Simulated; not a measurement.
A set of related cells and their band gap.

Cell A: NaH (rock salt, Fm-3m), 2 atoms in the cell, k-point mesh 12×12×12 on the run's own vectors.
```
CELL_PARAMETERS angstrom
      0.00000     2.41603     2.41603
      2.41603     0.00000     2.41603
      2.41603     2.41603     0.00000
ATOMIC_POSITIONS crystal
  Na 0.00000 0.00000 0.00000
  H  0.50000 0.50000 0.50000
```

Cell B: MgH2 (rutile, P4₂/mnm), 6 atoms in the cell, k-point mesh 12×8×8 on the run's own vectors.
```
CELL_PARAMETERS angstrom
      0.00000     0.00000     3.01298
      4.51632     0.00000     0.00000
      0.00000     4.51632     0.00000
ATOMIC_POSITIONS crystal
  Mg 0.50000 0.50000 0.50000
  Mg 0.00000 0.00000 0.00000
  H  0.00000 0.69565 0.69565
  H  0.00000 0.30435 0.30435
  H  0.50000 0.80435 0.19565
  H  0.50000 0.19565 0.80435
```

Cell C: AlH3 (R-3c), 8 atoms in the cell; this is a cell whose start was taken from, or built on, an entry of a structure database, and that this text hasn't matched to a measured one, k-point mesh 10×10×10 on the run's own vectors.
```
CELL_PARAMETERS angstrom
     -2.24510     3.88863     0.00000
     -4.49020     0.00000     0.00000
     -2.24510     1.29621     3.94772
ATOMIC_POSITIONS crystal
  Al 0.00000 0.00000 0.00000
  Al 0.50000 0.50000 0.50000
  H  0.25000 0.87544 0.25000
  H  0.75000 0.12456 0.75000
  H  0.87544 0.62456 0.25000
  H  0.12456 0.37544 0.75000
  H  0.62456 0.25000 0.25000
  H  0.37544 0.75000 0.75000
```

Computed with an electronic-structure code (plane waves, PAW), the program's default PAW set, cutoff 500 eV. The structures are at rest with PBE; other levels are single points on them. Neutral cells; Fermi-Dirac smearing of at most 0.05 eV in the solids, energies taken to zero width. The lattices are those relaxed with PBE, so at other levels the solids can be strained. Cells are local rest points, mostly with their start's symmetry. A dispersion term ran beside these levels; it doesn't touch the electrons. Gaps are highest filled to lowest empty Kohn-Sham level on the run's k-point mesh, states of defects and surfaces included; edges off the mesh make the true gap smaller, and under 0.08 eV counts as none; a gap is called direct where the least direct separation is within 0.02 eV of it.

**Question.** What does r2SCAN give for the band gap of each cell (eV)?

**Answer.** 
```tsv
system	r2SCAN
A	4.36 (indirect)
B	4.39 (indirect)
C	2.78 (indirect)
```

With r2SCAN the value is lowest for C and highest for B.

The program is an electronic-structure code.
